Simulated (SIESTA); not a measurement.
A user runs SIESTA on SrLaMn₂O₅ (P1, 18 atoms in the cell) and asks whether the run is sound. The aim is a self-consistent single point with DFT, GGA PBEsol+U, numerical atomic orbitals TZP, PseudoDojo PBEsol standard norm-conserving potentials (rewritten from UPF to PSML).

Cell that was meant: a = 5.4951 Å, b = 5.6377 Å, c = 9.1417 Å, α = 107.84°, β = 107.42°, γ = 90.25°.

Part of the input:

```
XC.authors                   PBEsol
PAO.BasisSize                TZP
PAO.EnergyShift              0.01 Ry
MeshCutoff                   350 eV
%block kgrid.MonkhorstPack
    3   0   0  0.0
    0   3   0  0.0
```

Output (repeated stretches shortened):

```
reinit: Reading from file input.fdf

reinit: System Name: SrLaMn2O5
reinit: System Label: SrLaMn2O5

NOTE on units for spin output:
   [... lines left out ...]
initDM: WARNING: atom 2 has a closed-shell and cannot be polarized
DM filled with atomic data (user-defined):

InitMesh: MESH = 16 x 18 x 30 = 8640
InitMesh: Mesh cutoff (required, used) =    25.725    26.029 Ry
hubbard_term: recalculating local occupations    1
hubbard_term: maximum change in local occup.    0.846136
hubbard_term: recalculating Hamiltonian

stepf: Fermi-Dirac step function
hubbard_term: recalculating local occupations    1
hubbard_term: maximum change in local occup.    0.864119
hubbard_term: recalculating Hamiltonian
        iscf     Eharris(eV)        E_KS(eV)     FreeEng(eV)     dDmax    Ef(eV) dHmax(eV)
   scf:    1   -20825.229046   -20464.051433   -20464.146148  3.661288 -3.086130 14.813089
     spin moment: {S} , |S| = {        0.0        0.0    1.80982 }     1.80982
   scf:    2   -20490.348964   -20478.591846   -20478.724096  0.194403 -2.775661  9.648020
     spin moment: {S} , |S| = {        0.0        0.0    1.62732 }     1.62732
   scf:    3   -20499.328823   -20491.189610   -20491.358090  0.177827 -2.506949  5.761999
   [... lines left out ...]
hubbard_term: recalculating local occupations   96
hubbard_term: maximum change in local occup.    0.000796
   scf:  118   -20494.793533   -20494.793532   -20494.973385  0.000010 -2.361493  0.000256
     spin moment: {S} , |S| = {        0.0        0.0    0.07258 }     0.07258
hubbard_term: recalculating local occupations   97
hubbard_term: maximum change in local occup.    0.000793
   scf:  119   -20494.793534   -20494.793533   -20494.973385  0.000010 -2.361493  0.000249
     spin moment: {S} , |S| = {        0.0        0.0    0.07269 }     0.07269
SCF Convergence by DM+H criterion
max |DM_out - DM_in|         :     0.0000099446
max |H_out - H_in|      (eV) :     0.0002488631
DFT+U population converged by dTol_pop criteria:
max |pop(DFT+U)_i - pop(DFT+U)_j|:     0.0007928933
SCF cycle converged after 119 iterations

Using DM_out to compute the final energy and forces
hubbard_term: recalculating local occupations   98
hubbard_term: maximum change in local occup.    0.000793
hubbard_term: recalculating Hamiltonian and forces

siesta: E_KS(eV) =           -20494.7935

siesta: E_KS - E_eggbox =    -20494.7935

siesta: Atomic forces (eV/Ang):
     1   -0.373096    0.657399   -1.427738
     2    0.427446    0.502877    1.301743
     3   -0.656882    0.079832    1.305792
   [... 15 lines left out ...]
   [... lines left out ...]
siesta: FreeEng =    -20494.973337
siesta: Cell volume =        255.788011 Ang**3
siesta:        6169.80085174       7582.60114997  kBar
   [... lines left out ...]
    12    -0.528673    6.528673    0.000399  O
    13    -0.576387    6.576387    0.000732  O
    14    -0.617342    6.617342    0.000900  O
    15    -0.656404    6.656404    0.000080  O
    16    -0.626217    6.626217    0.000125  O
    17    -0.662167    6.662167   -0.000033  O
    18    -0.643008    6.643008   -0.000044  O
 Total    -0.000000                0.072695
```

Is anything amiss in this input, and did it matter?

The run is not sound. The fault is an energy in the wrong unit. The mesh cutoff is typed in eV where Ry was meant. SIESTA reads the unit as written, so the log shows a required cutoff of only 25.725 Ry instead of 350 Ry, and the real-space mesh is far too coarse. To fix it, give the cutoff in Ry. The run converged in 119 iterations without an error; against the sound input the free energy drops by 21.9 eV/atom, the pressure goes from -5.49 to 617.0 GPa, the largest force goes from 0.568 to 573.6 eV/Å and the size of the net moment goes from 1.00 to 0.00 μB/atom.

The sound input it was made from differs as follows (other fixes are possible):
```diff
-MeshCutoff                   350 eV
+MeshCutoff                   350 Ry
```

With that input, the run converged in 31 iterations: free energy E − TS -20100.9803 eV; Fermi level (on the code's own zero) -5.37 eV; pressure -5.49 GPa; largest force (vector length) 0.568 eV/Å; size of the cell's spin moment 18.00 μB (DFT, GGA PBEsol+U, numerical atomic orbitals TZP, PseudoDojo PBEsol standard norm-conserving potentials (rewritten from UPF to PSML)).

On the sound input: the starting cell comes from a database of computed structures (which also holds hypothetical and non-ambient phases and stackings), without a prior relaxation at this level. The magnetic order is the one reached from the typed start; others were not searched systematically. With U or open f shells several self-consistent states can exist. Values carry the incompleteness of an atom-centred basis. With a pressure of about -5 GPa the cell is away from its equilibrium volume at this level. Without a gap this mesh is coarse (it stands for a supercell whose shortest vector is 16 Å).
